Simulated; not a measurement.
**Predicting one run from its neighbours: the energy against the mesh, BP (R3m, 2 atoms in the cell)**

```yaml
crystal:
  lattice:
    - [0.00000, 2.28135, 2.28135]
    - [2.28135, 0.00000, 2.28135]
    - [2.28135, 2.28135, 0.00000]
  atoms:
    - { symbol: B, position: [0.00633, 0.00633, 0.00633] }
    - { symbol: P, position: [0.25000, 0.25000, 0.25000] }
```

Method: PBE (plane waves, PAW).

Base settings: basis.ecutwfc = 420 eV; kpoints.mp_grid.grid = 9 9 9; hamiltonian.xc = pbe; hamiltonian.pseudopotentials = {kind: paw} (the program's default PAW files); scf.occupations.method = fermi_dirac; scf.occupations.width = 0.05 eV.

The last step of the ladder, which sets the zero, is kpoints.mp_grid.grid = 27 27 27.

The starting cell has typed, rounded lattice constants, without a prior relaxation at this level. Its lattice was rescaled by up to half a per cent. One atom was moved a little off its site on purpose. Forces in the cell shown exceed 1 eV/Å.

The meshes are centred on Γ.

In a gapped crystal the sum over the mesh converges exponentially with the size of the supercell that the mesh stands for: ln(ΔF) = a + b·N.

| kpoints.mp_grid.grid | divisions along the first axis | F less the last step's (meV/atom) | ln of it |
|---|---|---|---|
| 5 5 5 | 5 | 26.03 | 3.259 |
| 6 6 6 | 6 | 8.58 | 2.149 |
| 7 7 7 | 7 | ? | ? |
| 8 8 8 | 8 | 1.08 | 0.077 |
| 9 9 9 | 9 | 0.39 | -0.942 |

Task: Fit the line to the 4 rows given and predict the withheld one.

Result: Means: x̄ = 7.0000, ȳ = 1.1357. Σ(x − x̄)(y − ȳ) = -10.47 and Σ(x − x̄)² = 10.00, so b = -1.047 and a = ȳ − b·x̄ = 8.4647; each further division cuts the miss by a factor of 2.8. The largest residual of the fitted rows is 0.034. At x = 7 the line gives 1.136, that is 3.11 meV/atom. The run gave 2.98 meV/atom, a miss of 0.13 meV/atom (4 %). The table is a window of a longer ladder. The rows were chosen because the form fits them, the withheld one included, so this shows the method and is no test of the form.

Left out of this page: 13 runs of the series outside the window shown, repeating another row's setting, or not comparable.

Keys are those of the program.
